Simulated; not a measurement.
## Ga(P,As): Ga2AsP

A 64-atom cell of Ga(P,As) started in the zinc blende structure, site fractions P 0.500, As 0.500, short-range order +0.21 among the nearest mixed sites of the first mixed sublattice (0 is random, a negative value favours unlike neighbours), space group P1 at the end.

The mixing enthalpy is taken against the end members in the zinc blende type, relaxed in the same cell and mesh.

Calculation: PBE (plane waves to 420 eV, PAW). Scalar-relativistic, without spin–orbit coupling; PBE gaps are too small against experiment. Its k-point mesh 2×2×2 shifted by 0.5, 0.5, 0.5, Fermi–Dirac width 0.01 eV.

| Item | Result |
|---|---|
| volume per atom | 22.22 Å³ |
| Ga–P bonds (within 1.22 times the sum of covalent radii) | 2.403 Å on average, from 2.388 to 2.420 (64) |
| As–Ga bonds (within 1.22 times the sum of covalent radii) | 2.467 Å on average, from 2.450 to 2.484 (64) |
| mixing enthalpy per site of the mixed sublattice | 16 meV |
| departure of the mean lattice parameter from Vegard's line | under 0.15 %, inside the noise of the relaxations |
| PBE gap over the mesh and listed points off it | 0.81 eV |

```
CELL_PARAMETERS angstrom
     11.24457    -0.00009    -0.00004
     -0.00009    11.24425    -0.00006
     -0.00004    -0.00006    11.24914
ATOMIC_POSITIONS crystal
  Ga 0.50033 0.99957 0.00818
  Ga 0.75050 0.24963 0.00909
  Ga 0.74704 0.99606 0.24577
  Ga 0.00320 0.99664 0.00569
  Ga 0.25015 0.25091 0.00814
  Ga 0.49968 0.50044 0.00912
  Ga 0.75285 0.74620 0.00483
  Ga 0.25349 0.00345 0.24654
  Ga 0.50040 0.25051 0.24986
  Ga 0.74951 0.49965 0.24967
  Ga 0.49945 0.99998 0.49105
  Ga 0.74594 0.25467 0.49454
  Ga 0.74965 0.99981 0.75064
  Ga 0.99672 0.50338 0.00485
  Ga 0.24658 0.75326 0.00584
  Ga 0.00339 0.25353 0.24572
  Ga 0.25001 0.50085 0.24887
  Ga 0.49966 0.74950 0.24884
  Ga 0.99999 0.99942 0.49849
  Ga 0.25027 0.24974 0.49103
  Ga 0.50051 0.50004 0.49100
  Ga 0.75024 0.74971 0.49135
  Ga 0.24635 0.99585 0.75449
  Ga 0.49949 0.24999 0.75033
  Ga 0.75416 0.50463 0.75414
  Ga 0.99653 0.74646 0.24644
  Ga 0.00001 0.50053 0.49136
  Ga 0.25357 0.74590 0.49474
  Ga 0.00001 0.25048 0.75061
  Ga 0.24979 0.49968 0.75039
  Ga 0.50047 0.75001 0.75037
  Ga 0.00004 0.74956 0.75806
  P  0.62416 0.12493 0.12831
  P  0.87504 0.37698 0.12731
  As 0.87405 0.12600 0.37052
  P  0.12600 0.12509 0.12643
  P  0.37506 0.37519 0.12914
  P  0.62592 0.62493 0.12814
  P  0.87493 0.87289 0.12550
  P  0.37605 0.12606 0.37032
  P  0.62400 0.37620 0.37020
  P  0.87393 0.62395 0.37039
  As 0.62402 0.12489 0.62156
  As 0.87496 0.37721 0.62272
  As 0.87593 0.12405 0.87963
  P  0.12397 0.62505 0.12638
  P  0.37495 0.87495 0.12733
  P  0.12601 0.37621 0.37032
  P  0.37603 0.62400 0.37017
  P  0.62399 0.87378 0.37033
  As 0.12640 0.12509 0.62376
  As 0.37505 0.37521 0.62059
  As 0.62601 0.62478 0.62173
  As 0.87498 0.87244 0.62483
  As 0.37407 0.12404 0.87933
  As 0.62601 0.37610 0.87937
  P  0.87602 0.62600 0.87990
  As 0.12595 0.87384 0.37042
  As 0.12372 0.62523 0.62374
  As 0.37486 0.87513 0.62270
  As 0.12406 0.37610 0.87957
  As 0.37403 0.62594 0.87961
  As 0.62590 0.87390 0.87958
  P  0.12395 0.87385 0.88015
```
